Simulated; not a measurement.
**YCo5: pressure series**

Consider YCo₅ (space group P6/mmm, No. 191; a = 4.839 Å, c = 3.895 Å; ferromagnetic).

Cell and atoms are relaxed at each pressure.

Computed with PBEsol (plane waves to 420 eV, PAW, spin-orbit coupling left out).

```csv
change,largest site moment,volume per atom
base,1.52 μB,13.16 Å³
pressure 0.3 GPa,1.52 μB,13.14 Å³
pressure 0.7 GPa,1.51 μB,13.11 Å³
pressure 1.5 GPa,1.51 μB,13.05 Å³
pressure 3 GPa,1.50 μB,12.94 Å³
pressure 5 GPa,1.48 μB,12.80 Å³
pressure 7.5 GPa,?,?
```

**Question.** What belongs in the blanks?

**Answer.** 
- pressure 7.5 GPa, largest site moment: 1.47 μB
- pressure 7.5 GPa, volume per atom: 12.64 Å³

The magnetic state is the one reached from the starting moments; the real material's order can differ, and small cells can't hold many antiferromagnetic ones. Load acts through the strain it causes; cell and atoms are relaxed under it. Whether these cells are dynamically stable was not tested. Competing high-pressure phases were not computed.

The program is a code for electronic structure.
